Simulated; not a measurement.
Mg2Ge, response to strain

Base system: Mg$_{2}$Ge in the anti-fluorite structure (space group Fm-3m, No. 225; a = 6.421 Å). Axes: x, y, z lie along the cube axes.

Strains are applied to the cell and any free atomic positions relax.

Method: PBE, PAW, 420 eV (no spin-orbit coupling).

Candidates:
(a) uniaxial strain ε_zz = +1.51 %
(b) uniaxial strain ε_xx = −2.40 %
(c) uniaxial strain ε_zz = −3.70 %

Notes on the quantities. energy relative to the base: free energy F.

Q: Order them by energy relative to the base, lowest first.

A: (a) uniaxial strain ε_zz = +1.51 % (+1.6 meV/atom), (b) uniaxial strain ε_xx = −2.40 % (+4.4 meV/atom), (c) uniaxial strain ε_zz = −3.70 % (+11 meV/atom)

The mesh was chosen for an insulator and is coarse for the gapless case. No phonon test of stability was made. The final runs are not spin-polarised.
